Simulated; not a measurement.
Step 1 of the relaxation of B on the C site in 4H silicon carbide, charge 0: positions (Å) and forces (eV/Å). Computed with PBE, PAW (plane waves to 420 eV). 2×2×2 shifted k-points, spin-polarised from a moment of 1 μB. The relaxation began from the geometry relaxed at the charge before, with small random moves. Other starts of this defect can end lower.

```
96
Lattice="9.2823 0.0000 0.0000 0.0000 10.7182 0.0000 0.0000 0.0000 10.1293" Properties=species:S:1:pos:R:3:forces:R:3 pbc="T T T"
Si    -0.0338    -0.0310     5.0846    0.3350   -0.2814    0.5181
Si     0.0009    -0.0134    10.1228   -0.0647    0.0217   -0.0060
Si     0.0343     1.7917     2.5170   -0.3485   -0.2161   -0.6748
Si     0.0080     3.5889     7.6221   -0.4011   -0.4636   -0.6638
Si     1.5135     0.9136     7.5815    0.7992   -0.7789    0.5285
Si     1.5900     2.7032     5.0662   -0.2725   -0.3797    0.4144
Si     1.5487     2.6867    10.1183    0.1868   -0.1575   -0.1686
Si     1.5196     4.4785     2.5333    0.8865   -0.1763    0.0616
C     -0.0344    -0.0235     1.8786    0.8499    0.2344   -0.0583
C     -0.0103    -0.0059     7.0187   -0.1462   -0.4711   -0.8152
B     -0.0213     1.7587     4.4255    0.7721    0.4492    0.1386
C      0.0007     3.5685     9.5000   -0.0533    0.1596    0.1415
C      1.5488     0.8894     9.5031   -0.1030    0.1385   -0.0825
C      1.5531     2.7174     1.8506    0.3063   -0.4310    0.7461
C      1.5507     2.6574     6.9824    0.0849    1.0351   -0.2566
C      1.5928     4.4885     4.4625   -0.8072   -0.2012   -0.8144
Si     0.0148     5.3643     5.0293   -0.2547   -0.2706    0.9208
Si    -0.0049     5.3535    10.1287    0.2123    0.0694   -0.0700
Si    -0.0027     7.1391     2.5406   -0.1327    0.1827   -0.1558
Si    -0.0031     8.9188     7.5993    0.0577    0.0387    0.2264
Si     1.5455     6.2507     7.6000    0.0350   -0.0953   -0.0176
Si     1.5507     8.0306     5.0668   -0.0698    0.0116    0.1032
Si     1.5445     8.0354    10.1372    0.0324   -0.0294   -0.1973
Si     1.5251     9.7936     2.5473    0.0344    0.7220   -0.5227
C      0.0024     5.3594     1.8988   -0.1462    0.1662   -0.0751
C     -0.0030     5.3612     6.9613    0.1000    0.0097   -0.2264
C      0.0022     7.1363     4.4414    0.1009    0.3144   -0.1688
C      0.0007     8.9143     9.4962   -0.0764   -0.0268    0.0876
C      1.5524     6.2470     9.5020   -0.1534    0.0227    0.0681
C      1.5429     8.0323     1.9016    0.0272   -0.2651    0.0149
C      1.5467     8.0314     6.9690    0.0032    0.1315   -0.2306
C      1.5280     9.8127     4.4262    0.2627   -0.2632    0.3603
Si     3.0897    -0.0243     5.0375   -0.1587    0.4758    0.6846
Si     3.0921    -0.0017    10.1335   -0.0971    0.0557   -0.0918
Si     3.0915     1.7968     2.5734   -0.1009   -0.0279   -1.0879
Si     3.1025     3.5760     7.5996   -0.0651   -0.0941    0.1264
Si     4.6436     0.8939     7.5979   -0.1091   -0.0362   -0.0836
Si     4.6410     2.6784     5.0640    0.4283    0.2262    0.2552
Si     4.6407     2.6781    10.1355   -0.0488    0.1146   -0.1135
Si     4.6421     4.4614     2.5308    0.0483    0.0981    0.1226
C      3.0869     0.0008     1.8975   -0.1699    0.0017    0.3944
C      3.0969     0.0026     6.9598   -0.3483    0.0560   -0.2438
C      3.1461     1.7816     4.4417   -0.8786   -0.1358    0.0472
C      3.1019     3.5798     9.5064    0.0000   -0.0674   -0.2460
C      4.6415     0.8925     9.5075   -0.0062    0.0222   -0.0982
C      4.6409     2.6813     1.8948   -0.2454    0.0035    0.0125
C      4.6435     2.6807     6.9589   -0.1287   -0.0678    0.0411
C      4.6387     4.4610     4.4426    0.0340    0.1070   -0.2052
Si     3.0959     5.3636     5.0589    0.6317    0.3037    0.3857
Si     3.0963     5.3591    10.1269    0.0951    0.0669    0.1549
Si     3.0930     7.1422     2.5322    0.0829    0.0587    0.0106
Si     3.0911     8.9382     7.5918   -0.0067    0.0173    0.1290
Si     4.6384     6.2600     7.6014    0.1199   -0.0686   -0.0189
Si     4.6360     8.0480     5.0599    0.0761   -0.1763    0.1946
Si     4.6447     8.0452    10.1298   -0.1432   -0.0357   -0.0325
Si     4.6438     9.8331     2.5337   -0.1911   -0.1294   -0.1132
C      3.1000     5.3614     1.9021   -0.2520   -0.0439   -0.0563
C      3.1021     5.3625     6.9612   -0.2061   -0.0397   -0.0250
C      3.1005     7.1492     4.4394   -0.0836    0.0015   -0.1439
C      3.0896     8.9306     9.4982    0.0724   -0.0016    0.1014
C      4.6447     6.2600     9.5053   -0.0329   -0.0323   -0.0819
C      4.6363     8.0408     1.8960    0.0415    0.0821    0.1014
C      4.6388     8.0424     6.9593   -0.0271    0.0141   -0.0017
C      4.6383     9.8272     4.4422    0.0496   -0.2502   -0.3633
Si     6.1938    -0.0292     5.0488   -0.0140    0.7861    0.1953
Si     6.1857     0.0063    10.1333    0.1503   -0.1232   -0.0845
Si     6.1656     1.7884     2.5159    0.8043    0.2522    0.1585
Si     6.1775     3.5717     7.6055    0.0255    0.1212   -0.0010
Si     7.7271     0.8738     7.6198   -0.0708    0.3240   -0.2934
Si     7.7348     2.6708     5.1045   -0.8874    0.8178   -0.1821
Si     7.7289     2.6790    10.1208    0.0714    0.0209   -0.0010
Si     7.7545     4.4462     2.5116   -0.5364    0.3880    0.5726
C      6.1876     0.0038     1.8967   -0.0931    0.0050    0.1183
C      6.1924     0.0017     6.9569   -0.0928   -0.2353   -0.0859
C      6.1563     1.7978     4.4060    0.5216   -0.5238    0.4630
C      6.1798     3.5848     9.5015   -0.0249   -0.1994    0.0645
C      7.7340     0.8900     9.4943   -0.0927   -0.0341    0.4112
C      7.7572     2.6912     1.8777   -0.6224   -0.3924   -0.1593
C      7.6962     2.6613     6.9932    0.5906    0.3955    0.1317
C      7.7186     4.5247     4.4364    0.4322   -1.0269   -0.2600
Si     6.1846     5.3681     5.0618   -0.2016    0.0278    0.1615
Si     6.1895     5.3603    10.1307   -0.1180    0.0442    0.0735
Si     6.1807     7.1473     2.5371    0.1835   -0.0493   -0.0910
Si     6.1868     8.9315     7.5922   -0.0290    0.0276    0.1451
Si     7.7296     6.2503     7.5949    0.0645   -0.1366    0.0110
Si     7.7330     8.0315     5.0631   -0.0980   -0.5978    0.0950
Si     7.7308     8.0358    10.1342    0.1502   -0.0207   -0.0005
Si     7.7359     9.8550     2.5565   -0.1580   -0.7780   -0.7911
C      6.1876     5.3568     1.8987    0.1023   -0.0155   -0.0389
C      6.1830     5.3596     6.9592   -0.0239    0.0192    0.0767
C      6.1744     7.1499     4.4419    0.0463    0.0558   -0.1222
C      6.1901     8.9345     9.5078   -0.0224    0.0243   -0.1871
C      7.7364     6.2439     9.5018   -0.0515    0.1414   -0.0313
C      7.7376     8.0343     1.8964   -0.1497    0.2261    0.2524
C      7.7314     8.0316     6.9585    0.0118    0.1309   -0.0140
C      7.7325     9.7673     4.4173   -0.3048    0.6263    0.5327
```

The cell's energy here lies 0.48 eV above the relaxed end, reached after 7 steps.
